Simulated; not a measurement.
**A computed series for CsGeBr3: pressure series**

The reference is CsGeBr$_{3}$ in the cubic perovskite structure (space group Pm-3m, No. 221; a = 5.609 Å; a cell from a computed database, its experimental status unchecked).

Cell and atoms are relaxed at each pressure.

All numbers come from PBE, PAW, 420 eV (no spin-orbit coupling).

Computed cases, in order: pressure −2 GPa; pressure −1 GPa; 0 GPa (base); pressure 1.8 GPa; pressure 4.2 GPa; pressure 9 GPa; pressure 18 GPa; pressure 30 GPa; pressure 45 GPa; pressure 60 GPa.

### Question
Between which two neighbouring cases does the band gap open or close?

### Answer
Between pressure 4.2 GPa (0.06 eV) and pressure 9 GPa (zero). The whole series: pressure −2 GPa: 1.18 eV; pressure −1 GPa: 0.96 eV; 0 GPa (base): 0.76 eV; pressure 1.8 GPa: 0.44 eV; pressure 4.2 GPa: 0.06 eV; pressure 9 GPa: zero; pressure 18 GPa: zero; pressure 30 GPa: zero; pressure 45 GPa: zero; pressure 60 GPa: zero.

A case with no gap was solved on a k-mesh chosen for an insulator, which is coarse for it. Load acts through the strain it causes; cell and atoms are relaxed under it. Stability against distortions was not tested. Competing high-pressure phases were not computed. The final runs are not spin-polarised. Many cubic perovskites are stable only at high temperature; tilts and polar distortions were not tested. The zero or small gap of CsGeBr3 under pressure 4.2 GPa, CsGeBr3 under pressure 9 GPa, CsGeBr3 under pressure 18 GPa and CsGeBr3 under pressure 30 GPa can change with the level of theory.
